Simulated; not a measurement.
N on the 1x1 (100) surface of rock-salt MgO (cut with top plane Mg + O), one in a 2x2 cell, energies for each (36.2 Å²). Energies are against ½ N2(g), without zero-point or thermal terms; each row is named by its start. Symmetry held N straight above the atom named, so tilted or bridging positions, which may lie lower, were out of reach.

These are PBE (plane waves to 420 eV, PAW) values and carry that method's errors.

Q: Which site binds most strongly?
A. top O
B. top Mg

A: A, top O. Adsorption energies: top O 4.52 eV; top Mg 5.14 eV.
